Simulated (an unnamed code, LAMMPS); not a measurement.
Crystalline Al, 864 atoms, one frame of classical dynamics at 300 K, cell scaled from the potential's lattice parameter to the PBE one and held. Cell 24.25 × 24.25 × 24.25 Å, Al864, 864 atoms. Prepared with LAMMPS with Mendelev's EAM (Al_mm.eam.fs): 30 ps at 300 K at fixed volume, last frame. 

Basis: localised support functions (accuracy medium) on a full density matrix. k-points: zone centre alone; occupations: Fermi-Dirac, 0.10 eV; spin polarisation not allowed. Scalar-relativistic, no spin-orbit coupling.

### Question
Predict the energy and bonding from PBE, support functions at accuracy medium on the grid of 420 eV in the unnamed code.

### Answer

* **energy of this one frame (with the electrons' smearing term) over the static perfect crystal, per atom**: 41 meV/atom
* **coordination (neighbours within 3.237 Å)**: 0.7 % 11-fold, 99.3 % 12-fold
* **Al-Al bonds, mean ± spread**: 2.863 ± 0.108 Å
* **pressure (static part)**: 1.49 GPa
